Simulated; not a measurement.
For HfO2 (model structure, started from the 3R-MoS2 type, R3m, No. 160, 3 atoms in the cell), PBEsol (plane waves, PAW) gives:

```
Item                       Result
-------------------  ------------
lattice parameter a       3.087 Å
lattice parameter c      15.374 Å
cohesive energy      7.37 eV/atom
band gap                  1.61 eV
```

Problem. What does r²SCAN+rVV10 (PAW) give for the same quantities?

Solution. 
- lattice constant a: 3.097 Å (increases by 0.3 %)
- lattice parameter c: 14.126 Å (shrinks by 8.1 %)
- cohesive energy: 7.09 eV/atom (drops by 0.28 eV/atom)
- band gap: 1.74 eV (goes up by 0.13 eV)

Changes are worked out from the printed values.

Unless a cell is named, each level is at its own relaxed cell (PBEsol 14.09, r²SCAN+rVV10 13.04 Å³/atom).

Levels without +SOC leave out spin–orbit coupling, which shifts energies and cells of such heavy elements.

Levels without +SOC have no spin–orbit coupling; where heavier elements are present it shifts gaps, mostly down, and can invert bands. Density-functional gaps are differences of (generalised) Kohn–Sham levels.

The program's density-functional and Hartree–Fock values are scalar-relativistic unless marked +SOC, with PAW data made under PBE.

A model structure was made by putting elements into a prototype or built by hand; it is no filed structure, need not be a known phase, and can be a saddle point held by its symmetry.
